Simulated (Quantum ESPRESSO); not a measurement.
Output of a Quantum ESPRESSO run (abridged):

```
     file Nb.pbe-spn-rrkjus_psl.1.0.0.UPF: wavefunction(s)  4S 4P renormalized
     file Co.pbe-n-rrkjus_psl.1.0.0.UPF: wavefunction(s)  3D renormalized
     file Co.pbe-n-rrkjus_psl.1.0.0.UPF: wavefunction(s)  3D renormalized
     G-vector sticks info
     --------------------
     sticks:   dense  smooth     PW     G-vecs:    dense   smooth      PW
     Sum        1867    1237    349               104923    57261    8569

     bravais-lattice index     =            4
     lattice parameter (alat)  =       9.0358  a.u.
     unit-cell volume          =    1037.5449 (a.u.)^3
     number of atoms/cell      =           12
     number of atomic types    =            3
     number of electrons       =       124.00
     number of Kohn-Sham states=           74
     kinetic-energy cutoff     =      55.0000  Ry
     charge density cutoff     =     330.0000  Ry
     scf convergence threshold =      1.0E-09
     mixing beta               =       0.3000
     number of iterations used =            8  plain     mixing
     Exchange-correlation= PBESOL
                           (   1   4  10   8   0   0   0)

     crystal axes: (cart. coord. in units of alat)
               a(1) = (   1.000000   0.000000   0.000000 )
               a(2) = (  -0.500000   0.866025   0.000000 )
               a(3) = (   0.000000   0.000000   1.623974 )

     reciprocal axes: (cart. coord. in units 2 pi/alat)
               b(1) = (  1.000000  0.577350 -0.000000 )
               b(2) = (  0.000000  1.154701  0.000000 )
               b(3) = (  0.000000 -0.000000  0.615773 )

     ./Nb.pbe-spn-rrkjus_psl.1.0.0.UPF
     Pseudo is Ultrasoft + core correction, Zval = 13.0
     Using radial grid of 1227 points,  6 beta functions with:
     Q(r) pseudized with 0 coefficients

     ./Co.pbe-n-rrkjus_psl.1.0.0.UPF
     Pseudo is Ultrasoft + core correction, Zval =  9.0
     Using radial grid of 1193 points,  6 beta functions with:
   [... lines left out ...]
        12        Co2    tau(  12) = (   0.0000000   0.2922143   1.2179805  )

     number of k points=    10  Marzari-Vanderbilt smearing, width (Ry)=  0.0073
                       cart. coord. in units 2pi/alat
        k(    1) = (   0.0000000   0.0000000   0.0000000), wk =   0.0133333
        k(    2) = (   0.0000000   0.0000000   0.2052578), wk =   0.0266667
        k(    3) = (   0.0000000   0.2309401   0.0000000), wk =   0.0800000
        k(    4) = (   0.0000000   0.2309401   0.2052578), wk =   0.1600000
        k(    5) = (   0.0000000   0.4618802   0.0000000), wk =   0.0800000
        k(    6) = (   0.0000000   0.4618802   0.2052578), wk =   0.1600000
        k(    7) = (   0.2000000   0.3464102   0.0000000), wk =   0.0800000
        k(    8) = (   0.2000000   0.3464102   0.2052578), wk =   0.1600000
        k(    9) = (   0.2000000   0.5773503   0.0000000), wk =   0.0800000
        k(   10) = (   0.2000000   0.5773503   0.2052578), wk =   0.1600000

     Dense  grid:   104923 G-vectors     FFT dimensions: (  54,  54,  90)

     Smooth grid:    57261 G-vectors     FFT dimensions: (  45,  45,  72)

     Initial potential from superposition of free atoms

     starting charge     123.9926, renormalised to     124.0000
     Self-consistent Calculation

     iteration #  1     ecut=    55.00 Ry     beta= 0.30
     Davidson diagonalization with overlap
     ethr =  1.00E-02,  avg # of iterations =  2.0

     total energy              =   -1077.17558579 Ry
     estimated scf accuracy    <       2.80883143 Ry

     total magnetization       =     3.55 Bohr mag/cell
     absolute magnetization    =     4.04 Bohr mag/cell

     iteration #  2     ecut=    55.00 Ry     beta= 0.30
     Davidson diagonalization with overlap
     ethr =  2.27E-03,  avg # of iterations =  6.7

     total energy              =   -1076.49513495 Ry
     estimated scf accuracy    <      32.77643177 Ry

     total magnetization       =     3.12 Bohr mag/cell
     absolute magnetization    =     3.15 Bohr mag/cell

     iteration #  3     ecut=    55.00 Ry     beta= 0.30
     Davidson diagonalization with overlap
     ethr =  2.27E-03,  avg # of iterations =  3.5

     total energy              =   -1077.82189691 Ry
     estimated scf accuracy    <       5.43826100 Ry

   [... lines left out ...]
     estimated scf accuracy    <          3.1E-09 Ry

     total magnetization       =     5.45 Bohr mag/cell
     absolute magnetization    =     6.33 Bohr mag/cell

     iteration # 25     ecut=    55.00 Ry     beta= 0.30
     Davidson diagonalization with overlap
     ethr =  2.09E-12,  avg # of iterations =  1.9

     Magnetic moment per site  (integrated on atomic sphere of radius R)
     atom   1 (R=0.241)  charge= 10.6111  magn= -0.0363
     atom   2 (R=0.241)  charge= 10.6111  magn= -0.0363
     atom   3 (R=0.241)  charge= 10.6111  magn= -0.0363
     atom   4 (R=0.241)  charge= 10.6111  magn= -0.0363
     atom   5 (R=0.206)  charge=  7.4516  magn=  1.0534
     atom   6 (R=0.206)  charge=  7.4516  magn=  1.0534
     atom   7 (R=0.204)  charge=  7.3941  magn=  0.6202
     atom   8 (R=0.204)  charge=  7.3941  magn=  0.6202
     atom   9 (R=0.204)  charge=  7.3941  magn=  0.6202
     atom  10 (R=0.204)  charge=  7.3941  magn=  0.6202
     atom  11 (R=0.204)  charge=  7.3941  magn=  0.6202
     atom  12 (R=0.204)  charge=  7.3941  magn=  0.6202
     End of self-consistent calculation

 ------ SPIN UP ------------

          k = 0.0000 0.0000 0.0000 (  7199 PWs)   bands (ev):

   -38.3164 -38.2682 -38.1967 -38.1484 -14.6082 -14.6082 -14.6005 -14.5956
   -14.5603 -14.5603 -14.1898 -14.1898 -14.1728 -14.1584 -14.1392 -14.1392
     8.2005  10.3536  11.0188  11.7060  12.0008  12.0008  12.1475  12.1475
    12.2005  12.2591  12.8095  12.8226  13.0101  13.0101  13.2824  13.2824
    13.4497  13.4497  13.5618  13.6557  13.6557  13.6571  13.6571  14.2638
    14.2638  14.2929  14.5544  14.5544  14.9540  14.9540  15.0294  15.0753
    15.0753  15.1970  15.1970  15.3776  15.3776  15.3831  15.4449  15.4933
    15.4933  15.5577  15.6270  15.6370  15.6370  15.9679  15.9679  16.2641
    16.3079  16.3079  16.7089  16.7089  16.7480  16.7483  17.3117  17.3117
    17.3664  17.3664

          k = 0.0000 0.0000 0.2053 (  7156 PWs)   bands (ev):

   -38.3071 -38.2843 -38.1803 -38.1572 -14.5976 -14.5972 -14.5972 -14.5951
   -14.5733 -14.5733 -14.1760 -14.1760 -14.1709 -14.1636 -14.1509 -14.1509
     8.5359   9.4368  11.6182  11.7051  11.9793  12.0629  12.0629  12.1404
    12.1404  12.3011  12.8028  13.1269  13.1269  13.1494  13.3006  13.3006
    13.3803  13.3803  13.5051  13.5051  13.7407  13.7407  13.8764  14.0530
    14.0530  14.3746  14.5203  14.5203  14.6489  14.6489  14.7367  14.9004
    15.2452  15.2452  15.3370  15.3370  15.3528  15.3528  15.3984  15.4294
    15.4500  15.4500  15.8567  15.8567  16.0614  16.2373  16.2373  16.4424
    16.4424  16.5779  16.5779  16.7481  17.0666  17.1348  17.1348  17.2822
    17.2825  17.3421

   [... 8 blocks of this kind left out ...]

 ------ SPIN DOWN ----------

          k = 0.0000 0.0000 0.0000 (  7199 PWs)   bands (ev):

   -38.3378 -38.2894 -38.2181 -38.1697 -14.6301 -14.6301 -14.6294 -14.6249
   -14.5820 -14.5820 -14.2125 -14.2125 -14.2011 -14.1871 -14.1617 -14.1617
     8.2384  10.4645  11.0612  12.1742  12.3249  12.3249  12.3737  12.3737
    12.5582  12.7412  13.1082  13.2957  13.6733  13.6733  13.8896  13.8896
    13.9015  13.9015  13.9681  14.0982  14.0982  14.2579  14.2579  14.5190
   [... lines left out ...]
     the Fermi energy is    16.5011 ev
!    total energy              =   -1078.24101194 Ry
     total magnetization       =     5.45 Bohr mag/cell
     absolute magnetization    =     6.33 Bohr mag/cell
   [... lines left out ...]

     convergence has been achieved in  25 iterations

     Forces acting on atoms (cartesian axes, Ry/au):

     atom    1 type  1   force =     0.00000000   -0.00000000    0.00267303
     atom    2 type  1   force =     0.00000000   -0.00000000   -0.00267303
     atom    3 type  1   force =    -0.00000000    0.00000000    0.00267303
     atom    4 type  1   force =     0.00000000    0.00000000   -0.00267303
     atom    5 type  2   force =     0.00000000    0.00000000   -0.00000000
     atom    6 type  2   force =     0.00000000    0.00000000    0.00000000
     atom    7 type  3   force =    -0.00097459    0.00056268   -0.00000000
     atom    8 type  3   force =     0.00097459   -0.00056268    0.00000000
     atom    9 type  3   force =    -0.00097459   -0.00056268   -0.00000000
     atom   10 type  3   force =     0.00097459    0.00056268    0.00000000
     atom   11 type  3   force =    -0.00000000   -0.00112536   -0.00000000
     atom   12 type  3   force =     0.00000000    0.00112536    0.00000000

     Total force =     0.006015     Total SCF correction =     0.000022

          total   stress  (Ry/bohr**3)                   (kbar)     P=      -98.55
  -0.00064780   0.00000000   0.00000000          -95.30        0.00        0.00
   0.00000000  -0.00064780   0.00000000            0.00      -95.30        0.00
   0.00000000   0.00000000  -0.00071425            0.00        0.00     -105.07

   JOB DONE.
```

### Question
What input produced this log?

### Answer
Other spellings and defaults could give the same log, and not every line can be read from it. The input that was run (DFT, PBEsol, plane waves, PSlibrary ultrasoft (PBE) pseudopotentials):

```fortran
&control
   calculation = 'scf'
   prefix = 'nbco2'
   outdir = './tmp/'
   pseudo_dir = './'
   tprnfor = .true.
   tstress = .true.
/
&system
   ibrav = 4
   celldm(1) = 9.035781667
   celldm(3) = 1.62397400433
   nat = 12
   ntyp = 3
   ecutwfc = 55
   ecutrho = 330
   occupations = 'smearing'
   smearing = 'marzari-vanderbilt'
   degauss = 0.0073499
   nspin = 2
   starting_magnetization(2) = 0.333
   input_dft = 'pbesol'
/
&electrons
   conv_thr = 1.0d-9
   mixing_beta = 0.3
/
ATOMIC_SPECIES
Nb    92.9064  Nb.pbe-spn-rrkjus_psl.1.0.0.UPF
Co1   58.9332  Co.pbe-n-rrkjus_psl.1.0.0.UPF
Co2   58.9332  Co.pbe-n-rrkjus_psl.1.0.0.UPF
ATOMIC_POSITIONS crystal
Nb    0.333333333    0.666666667    0.435910000
Nb    0.666666667    0.333333333    0.564090000
Nb    0.666666667    0.333333333    0.935910000
Nb    0.333333333    0.666666667    0.064090000
Co1   0.000000000    0.000000000    0.500000000
Co1   0.000000000    0.000000000    0.000000000
Co2   0.831290000    0.168710000    0.250000000
Co2   0.168710000    0.831290000    0.750000000
Co2   0.662580000    0.831290000    0.750000000
Co2   0.337420000    0.168710000    0.250000000
Co2   0.831290000    0.662580000    0.250000000
Co2   0.168710000    0.337420000    0.750000000
K_POINTS automatic
5 5 3  0 0 0
```

The starting cell comes from a database of computed structures (which also holds hypothetical and non-ambient phases and stackings), without a prior relaxation at this level. The magnetic order is the one reached from the typed start; others were not searched systematically. With a pressure of about -10 GPa the cell is away from its equilibrium volume at this level.
